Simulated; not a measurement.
```
CELL_PARAMETERS angstrom
      3.97176     3.97883     0.00097
     -3.98859     3.99543     0.01137
     -0.01043     0.01231     7.91903
ATOMIC_POSITIONS crystal
  Sr 0.00149 0.00778 0.00473
  Sr 0.00147 0.00893 0.50580
  Sr 0.50095 0.50752 0.00484
  Ba 0.50049 0.49998 0.50268
  Ti 0.50100 0.01102 0.25450
  Ti 0.50095 0.01008 0.75940
  Ti 0.00085 0.51214 0.25380
  Ti 0.00083 0.51129 0.75924
  O  0.49747 0.98392 0.99679
  O  0.50163 0.98605 0.49539
  O  0.00186 0.47932 0.99694
  O  0.99859 0.48449 0.49545
  O  0.24682 0.73460 0.24261
  O  0.24532 0.73581 0.75145
  O  0.74891 0.23221 0.24320
  O  0.75064 0.23003 0.75085
  O  0.24950 0.23141 0.24516
  O  0.24958 0.23123 0.74896
  O  0.75264 0.73489 0.24068
  O  0.75187 0.73402 0.75346
```

Methods: PBE (plane waves to 420 eV, PAW); HSE06 (plane waves to 420 eV, PAW). Geometries and values that name no level are of the first. Scalar-relativistic, without spin–orbit coupling; the runs are not spin-polarised; PBE gaps are too small against experiment. Its k-point mesh 4×4×3, Fermi–Dirac width 0.01 eV. HSE06 ran on meshes of its own (3×3×2); its edges and gaps are taken over the mesh and over extra points off it, mostly where PBE has its edges.

Q: Give the composition and order of this alloy cell, and its volume, bond lengths and gap.

A: A 20-atom cell of (Sr,Ba)TiO3 started in the perovskite structure, site fractions Sr 0.750, Ba 0.250, short-range order -0.33 in the first shell of the mixed sites (0 is random, a negative value favours unlike neighbours), space group P1 at the end.
- volume per atom = 12.57 Å³
- O–Sr bonds = 2.807 Å on average, from 2.663 to 2.984 (36)
- Sr–Ti distances between neighbouring cations (not bonds) = 3.439 Å on average, from 3.414 to 3.481 (24)
- O–Ti bonds = 1.993 Å on average, from 1.871 to 2.126 (24)
- Ba–O bonds = 2.835 Å on average, from 2.744 to 2.913 (12)
- structure type = still a perovskite, slightly distorted: six O around each Ti, twelve around each Sr and Ba
- PBE gap over the mesh and listed points off it = 2.25 eV
- HSE06 gap (3×3×2 mesh) = 3.70 eV
